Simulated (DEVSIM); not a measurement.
Structure: abrupt In0.49Ga0.51P p-n junction, at 250 K.

Layer 1 from the left is In0.49Ga0.51P, thickness (μm) 0.220, Na (cm⁻³) 1.1e15, τn (s) 3.9e-9, τp (s) 3.9e-8. Layer 2 from the left is In0.49Ga0.51P, thickness (μm) 0.360, Nd (cm⁻³) 3.6e14, τn (s) 3.9e-8, τp (s) 3.9e-8.

Left contact: ohmic. Right contact: ohmic. Voltage is applied to the left contact. Recombination: SRH at mid-gap, radiative. Mobility is μmin + (μ − μmin)/(1 + (N/Nref)^α).

Constants are typed, rounded textbook-type inputs, not results; the design itself was drawn at random and stands for no fabricated device. Values at 300 K; Nc and Nv go as T^1.5, mobilities as T to minus their exponent, the gap by Varshni's rule with the affinity fixed.

In0.49Ga0.51P: gap (eV) 1.89, affinity (eV) 4, permittivity 11.8, Nc (cm⁻³) 9e17, Nv (cm⁻³) 1.3e19, μn (cm²/Vs) 1500, μp (cm²/Vs) 80, μn,min 400, μp,min 15, Nref,n 2e16, Nref,p 1.5e17, αn 0.7, αp 0.8, T exponent of μn 1.66, T exponent of μp 2, B (cm³/s) 1e-10, Varshni α (eV/K) 0.0005, Varshni β (K) 250.

Model (solved in DEVSIM): 1D drift-diffusion, Boltzmann statistics, complete ionisation; no tunnelling, impact ionisation, image-force lowering or self-heating.

Problem. What does the simulation give for the dark forward voltage at 1 A/cm², the potential step across the device at zero bias, the dark forward voltage at 100 A/cm², the largest field in the device at zero bias?

Solution. dark forward voltage at 1 A/cm² 1.435 V; potential step across the device at zero bias 1.551 V; dark forward voltage at 100 A/cm² 1.579 V; largest field in the device at zero bias 28000 V/cm.
